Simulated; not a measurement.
(Zr,Si)O2: Zr₇O₁₆Si

A 24-atom cell of (Zr,Si)O2 started in the polar orthorhombic (Pca2_1) structure, site fractions Zr 0.875, Si 0.125, short-range order -0.14 among the nearest mixed sites of the first mixed sublattice (0 is random, a negative value favours unlike neighbours), space group P1 at the end, its cell sheared by up to 3° against the end member's.

Methods: PBE (plane waves to 420 eV, PAW); HSE06 (plane waves to 420 eV, PAW). Geometries and values that name no level are of the first. Scalar-relativistic, without spin–orbit coupling; PBE gaps are too small against experiment. Its k-point mesh 4×2×4, Fermi–Dirac width 0.01 eV. HSE06 ran on meshes of its own (3×2×3); its edges and gaps are taken over the mesh and over extra points off it, mostly where PBE has its edges.

```
Item                                                                                                                                                                                                                                 Value
--------------------------------------------------------  --------------------------------------------------------------------------------------------------------------------------------------------------------------------------------
volume per atom                                                                                                                                                                                                                   11.53 Å³
O–Zr bonds (within 1.22 times the sum of covalent radii)                                                                                                                                      2.196 Å on average, from 1.989 to 2.910 (49)
O–Si bonds (within 1.22 times the sum of covalent radii)                                                                                                                                       1.678 Å on average, from 1.654 to 1.708 (4)
check of the structure type                               not passed: over a tenth of the atoms count other neighbours than the ideal type within 1.2 times their shortest bond (scaled by covalent radii), so no mixing enthalpy is given
PBE gap over the mesh and listed points off it                                                                                                                                                                                     3.22 eV
HSE06 gap (3×2×3 mesh)                                                                                                                                                                                                             4.78 eV
```

```
CELL_PARAMETERS angstrom
      5.31562     0.12168    -0.05860
      0.23243    10.18618     0.27237
     -0.05393     0.13751     5.11748
ATOMIC_POSITIONS crystal
  Zr 0.51897 0.37426 0.26594
  Zr 0.55742 0.86031 0.29007
  Zr 0.96823 0.37548 0.76711
  Si 0.98161 0.91642 0.81684
  Zr 0.49909 0.12997 0.79880
  Zr 0.45118 0.63640 0.73270
  Zr 0.04755 0.13690 0.28820
  Zr 0.00052 0.64028 0.22727
  O  0.83925 0.47235 0.09846
  O  0.89012 0.97649 0.10062
  O  0.62248 0.46303 0.60698
  O  0.71136 0.95843 0.63983
  O  0.17516 0.01458 0.65397
  O  0.13504 0.52092 0.57206
  O  0.38128 0.03330 0.14619
  O  0.32962 0.53084 0.07640
  O  0.29696 0.25229 0.52348
  O  0.27856 0.75408 0.42515
  O  0.22777 0.26534 0.02373
  O  0.13468 0.77593 0.90718
  O  0.72740 0.23430 0.04415
  O  0.66335 0.73815 0.01401
  O  0.80050 0.22856 0.54522
  O  0.76188 0.71139 0.50766
```
